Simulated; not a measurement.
Band structure of a (100) slab of Zr (cut from a parent of space group no. 194; 12 atoms in the cell).

```
Zr
1.0
    3.18723     0.00000     0.00000
    0.00000    10.25493     0.00000
    0.00000     0.00000    21.43500
Zr
12
Direct
  0.74537   0.00000   0.41329
  0.74537   0.50000   0.41329
  0.74537   0.25000   0.32657
  0.24537   0.75000   0.36993
  0.24537   0.00000   0.54336
  0.24537   0.50000   0.54336
  0.24537   0.25000   0.45664
  0.74537   0.75000   0.50000
  0.74537   0.00000   0.67343
  0.74537   0.50000   0.67343
  0.74537   0.25000   0.58671
  0.24537   0.75000   0.63007
```

Level of theory: PBE, PAW files (plane waves).

Settings: basis.ecutwfc = 420 eV; kpoints.mp_grid.grid = 10 4 1; hamiltonian.xc = pbe; hamiltonian.pseudopotentials = {kind: paw} (the program's default PAW files); scf.occupations.method = fermi_dirac; scf.occupations.width = 0.1 eV; kpoints.band_path.npoints = 10; efield.axis = 3; efield.dipole_correction = true.

The starting cell was generated: these elements placed on a structure prototype, without a prior relaxation; it need not be a known phase or ordering of this composition. The slab is cut from that crystal, and its faces are unrelaxed. Its lattice was rescaled in the plane by a random factor within 2.5 % of one.

Levels in eV from the Fermi level, bands 68 to 75:
| point | 68 | 69 | 70 | 71 | 72 | 73 | 74 | 75 |
|---|---|---|---|---|---|---|---|---|
| Γ | -0.49 | -0.16 | 0.01 | 0.04 | 0.13 | 0.15 | 0.24 | 0.36 |
| X | -0.65 | -0.48 | -0.33 | -0.19 | -0.03 | 0.02 | 0.03 | 0.03 |
| S | -0.60 | -0.54 | -0.48 | 0.08 | 0.14 | 0.24 | 0.36 | 0.43 |
| Y | -0.19 | -0.19 | -0.02 | 0.25 | 0.27 | 0.35 | 0.45 | 0.53 |

Bands cross the Fermi level along this path, so the cell is metallic at this level.

Keys are those of the program.
